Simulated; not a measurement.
A thin film of fcc (Cu type) Ag is deposited stress-free at 850 K on a thick substrate of Ge in the diamond structure and cooled to 300 K. Take the in-plane direction as the cubic or basal-plane axis of each crystal, and these free lattice constants from quasi-harmonic lattice dynamics on the program, PBEsol functional, plane-wave PAW.

```tsv
crystal	a at 300 K (Å)	a at 850 K (Å)
Ag	4.07683	4.12786
Ge	5.68987	5.71485
```

Spin-orbit coupling is not included. PBEsol closes the band gap of Ge at its equilibrium lattice constant, though real Ge is a semiconductor; its expansion is computed in this gapless state.

Task: What in-plane thermal strain does the film carry at 300 K, and is it tensile or compressive?

Result: With logarithmic strains ln(a_hot/a_300): left free, the film would shrink by 1.244 % and the substrate by 0.438 %. The film is held to the substrate, so its strain is 0.806 %: tensile. Plastic relief and phase changes are ignored.
